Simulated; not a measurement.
Electron-phonon data for TiSi2 (Cmcm)

Data:

```xyz
6
Lattice="1.7583 -6.6701 0.0000 1.7583 6.6701 0.0000 0.0000 0.0000 3.5566" Properties=species:S:1:pos:R:3 pbc="T T T"
Ti     1.7583    -5.3039     2.6675
Ti     1.7583     5.3039     0.8892
Si     1.7583    -0.8010     2.6675
Si     1.7583     0.8010     0.8892
Si     1.7583     3.3396     2.6675
Si     1.7583    -3.3396     0.8892
```

Method: PBEsol, DFPT electron-phonon coupling, linearised Boltzmann equation (plane waves, PAW, scalar-relativistic). Cell: relaxed with this functional, without spin-orbit coupling.

| Property | Value |
|---|---|
| resistivity at 300 K | 12.2 (x), 34 (y), 12.0 (z) μΩ·cm |
| resistivity at 77 K | 0.56 (x), 1.49 (y), 0.54 (z) μΩ·cm |
| electron-phonon coupling λ | 0.188 |
| transport coupling λ_tr | 0.182 (x), 0.188 (y), 0.183 (z) |
| logarithmic mean phonon energy | 32 meV |
| density of states at the Fermi level | 0.79 states/(eV·spin·cell) |

A metal at this level (no band gap). Only scattering by harmonic phonons is included (no impurities, grain boundaries, electron-electron scattering or thermal expansion). Spin-orbit coupling is left out. Halving the electron mesh (24x24x24) moves the resistivity by up to 10 % at 300 K, the coupling by up to 5 %. Smearing 0.20 eV; phonons on a 4x4x4 q mesh, which this run doesn't test and which matters most at low temperature.

TiSi2 (Cmcm) is not the form stable at room temperature and pressure; it is a metastable, high-pressure, high- or low-temperature or hypothetical form.
